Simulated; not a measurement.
**Sn: response to strain**

Start from Sn (space group I4_1/amd, No. 141; a = 5.9496 Å, c = 3.2135 Å; relaxed with 0.1 eV smearing). Axes: x, y, z lie along a, b, c of the conventional cell.

Strains are applied to the cell and any free atomic positions relax; under biaxial strain the out-of-plane vector relaxes too.

Computed with PBE (plane waves to 420 eV, PAW, no spin-orbit coupling), earlier PAW set.

Notes on the quantities. energy relative to the base: free energy F; pressure: mean of the normal stresses, compression positive.

```json
[
 {"change": "base", "energy relative to the base": "0 meV/atom", "pressure": "0.0 GPa", "volume per atom": "28.44 Å³"},
 {"change": "biaxial strain −4.86 %, plane normal [001], relaxed out of plane", "energy relative to the base": "+44 meV/atom", "pressure": "3.5 GPa", "volume per atom": "27.00 Å³"},
 {"change": "biaxial strain −0.45 %, plane normal [001], relaxed out of plane", "energy relative to the base": "+0.3 meV/atom", "pressure": "0.4 GPa", "volume per atom": "28.23 Å³"},
 {"change": "biaxial strain +1.04 %, plane normal [001], relaxed out of plane", "energy relative to the base": "+1.8 meV/atom", "pressure": "-0.5 GPa", "volume per atom": "…"},
 {"change": "isotropic strain +1.24 %", "energy relative to the base": "+5.5 meV/atom", "pressure": "-1.6 GPa", "volume per atom": "29.51 Å³"},
 {"change": "uniaxial strain ε_yy = −2.88 %", "energy relative to the base": "+4.3 meV/atom", "pressure": "…", "volume per atom": "27.62 Å³"},
 {"change": "uniaxial strain ε_yy = −0.83 %", "energy relative to the base": "+0.4 meV/atom", "pressure": "0.4 GPa", "volume per atom": "28.20 Å³"},
 {"change": "uniaxial strain ε_yy = −0.50 %", "energy relative to the base": "+0.1 meV/atom", "pressure": "0.2 GPa", "volume per atom": "28.30 Å³"},
 {"change": "uniaxial strain ε_zz = +2.94 %", "energy relative to the base": "+5.6 meV/atom", "pressure": "…", "volume per atom": "29.27 Å³"},
 {"change": "tensor shear ε_xz = −0.96 %", "energy relative to the base": "…", "pressure": "0.0 GPa", "volume per atom": "28.44 Å³"}
]
```

### Question
What belongs in the blanks?

### Answer

- biaxial strain +1.04 %, plane normal [001], relaxed out of plane, volume per atom: 28.79 Å³
- uniaxial strain ε_yy = −2.88 %, pressure: 1.5 GPa
- uniaxial strain ε_zz = +2.94 %, pressure: -1.2 GPa
- tensor shear ε_xz = −0.96 %, energy relative to the base: +0.6 meV/atom

A biaxial case was relaxed in a doubled cell and then solved in the primitive one. Whether these cells are dynamically stable was not tested.

The program is a first-principles code.
